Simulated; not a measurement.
Step 2 of the relaxation of S on the O site in bixbyite In2O3, charge +1: positions (Å) and forces (eV/Å). Calculation: PBE, PAW (plane waves to 420 eV). 2×2×2 Γ-centred k-points, spin-polarised from a moment of 1 μB. The relaxation began from the geometry relaxed at the charge before, with small random moves.

```
80
Lattice="10.2897 0.0000 0.0000 0.0000 10.2897 0.0000 0.0000 0.0000 10.2897" Properties=species:S:1:pos:R:3:forces:R:3 pbc="T T T"
In    -0.1529     2.6787     4.5161    0.2425   -0.0199   -0.1379
In     0.0102     2.5856     9.9500    0.0136   -0.1468    0.0003
In    -0.0091     7.7023     0.3653   -0.0377   -0.0445    0.0870
In    -0.0088     7.7091     5.4760   -0.0212   -0.0410    0.0281
In     0.2362    -0.1842     7.8882    0.1248    0.0670    0.1335
In     0.3681     5.1783     2.5489    0.0115    0.1917   -0.2052
In     2.6161     0.2794     5.1050    0.1807   -0.0438   -0.1865
In     2.5872     2.5763     2.5514    0.0276   -0.0452    0.0386
In     2.7574     2.5886     7.8688   -0.1199    0.0753    0.1481
In     2.5912     4.8288     0.0259   -0.0363   -0.0234    0.0299
In     2.5734     5.4782     5.1389    0.0496    0.0453    0.0153
In     2.5726     7.7141     2.5707    0.0375   -0.0011   -0.1015
In     2.6022     7.6993     7.7191    0.0725   -0.0448    0.0137
In     2.5785     9.9425     0.0153    0.1480   -0.0537    0.1531
In     4.8006    -0.0022     2.5762    0.0796   -0.0685   -0.1478
In     4.8173     5.1697     7.7087    0.0129    0.0877   -0.0341
In     5.1651     2.5646     0.3643   -0.0117   -0.0004    0.0354
In     5.1608     2.5778     5.4887   -0.0651   -0.0363   -0.1535
In     5.1589     7.7062     4.7992    0.0345   -0.0529   -0.0159
In     5.1528     7.7249     9.9472   -0.0379    0.0240    0.0599
In     5.5093    -0.0183     7.7207    0.0724   -0.0867    0.0301
In     5.4848     5.1616     2.5615    0.0376    0.0323    0.0079
In     7.7038     0.3460     0.0134   -0.0405   -0.0554   -0.0671
In     7.6632     2.5877     2.5169   -0.0584   -0.0560   -0.0072
In     7.7094     2.5567     7.7134    0.0219   -0.0008    0.1008
In     7.6904     4.8199     5.1485   -0.2573    0.2192   -0.1710
In     7.7293     5.4899    -0.0106    0.0130   -0.0128   -0.0221
In     7.7146     7.7188     2.5612   -0.0041    0.0378    0.0311
In     7.6994     7.6840     7.7243    0.0059    0.0696   -0.0460
In     7.7133     9.9308     5.1299    0.0313    0.0496    0.0146
In     9.9328     0.0061     2.5437   -0.0132   -0.1560   -0.0960
In     9.9713     5.1311     7.7161   -0.0093    0.1271    0.1031
S      0.9539     1.7116     6.4128   -0.3677    0.0754    0.0450
O      1.1428     3.5674     1.2115   -0.0368   -0.0005    0.0330
O      1.1365     6.7526     3.9343    0.0015   -0.0539    0.0183
O      1.1615     8.6222     9.1144   -0.0218    0.1246   -0.0672
O      1.2032     1.1451     3.4943    0.0545   -0.0513    0.1182
O      1.2404     4.0085     8.7494    0.0814    0.1279   -0.1731
O      1.2215     6.2731     6.7258   -0.0350    0.0216    0.0188
O      1.2077     9.1433     1.5856   -0.0387    0.0534    0.0359
O      1.6112     1.2061     9.2074   -0.0389   -0.1721    0.0569
O      1.5824     3.9626     3.9513   -0.0934   -0.0108    0.0771
O      1.6008     6.3672     1.1334    0.0013    0.0216    0.0364
O      1.5892     9.0622     6.3120    0.0293    0.2302   -0.1359
O      3.5788     1.2136     1.1412   -0.0266    0.0266    0.0116
O      3.5836     3.9445     6.2889    0.0297   -0.0892    0.1106
O      3.5735     6.3597     9.1549   -0.0299    0.0060    0.0001
O      3.5739     9.0468     3.9996   -0.1238    0.1860    0.1399
O      3.9691     1.1292     6.7384   -0.1671   -0.0247   -0.0076
O      3.9446     4.0116     1.5977   -0.0502   -0.0074    0.0057
O      3.9319     6.2830     3.5534    0.0015   -0.0248    0.0344
O      3.9371     9.1551     8.7103   -0.0243    0.0148   -0.0790
O      4.0106     1.5645     3.9497   -0.0329    0.0450   -0.0233
O      4.0890     3.6178     9.1364   -0.0124   -0.0475   -0.1370
O      4.0206     6.7298     6.3486   -0.0373    0.0509   -0.0109
O      4.0063     8.7083     1.2125    0.0413   -0.0490    0.0344
O      6.2725     1.5758     9.0786   -0.0448    0.0782   -0.0818
O      6.2666     3.5714     3.9205   -0.0074   -0.0590    0.0621
O      6.2877     6.7368     1.2014   -0.0048   -0.0010    0.0595
O      6.2870     8.6928     6.3551   -0.0637    0.0111   -0.0456
O      6.3470     1.1255     1.5849    0.0006    0.0019   -0.0123
O      6.3503     4.0084     6.7313    0.1653   -0.0481   -0.0043
O      6.3583     6.2696     8.7094    0.0423    0.0245   -0.0354
O      6.3518     9.1481     3.5496   -0.0111    0.0033    0.0178
O      6.7607     1.2052     6.2655   -0.0712    0.0305    0.0487
O      6.7244     3.9526     1.1065   -0.0025   -0.0557    0.0052
O      6.7377     6.3576     4.0056   -0.0302    0.0458   -0.0109
O      6.7401     9.0721     9.1529    0.0080   -0.0186    0.0259
O      8.6426     1.2194     3.9319   -0.0593   -0.0025    0.0258
O      8.7083     3.9210     9.1160    0.0292    0.0464    0.0463
O      8.7021     6.3565     6.2813    0.0323   -0.2091   -0.0672
O      8.6973     9.0846     1.1330    0.0152   -0.0124   -0.0281
O      9.0593     1.1158     8.7406   -0.0155   -0.0255    0.0048
O      8.9960     4.1020     3.4393    0.0627   -0.0455    0.1861
O      9.0842     6.2935     1.5819   -0.0106   -0.0077   -0.0182
O      9.0594     9.0996     6.7413   -0.0359   -0.0292   -0.0143
O      9.1408     1.6063     1.1973    0.0636    0.0704    0.0521
O      9.1138     3.5960     6.3059    0.2702   -0.2433    0.0080
O      9.1625     6.7261     9.0777    0.0158   -0.0445   -0.0383
O      9.1471     8.7178     3.9330    0.0433    0.0005    0.0336
```

The cell's energy here lies 0.16 eV above the relaxed end, reached after 7 steps.
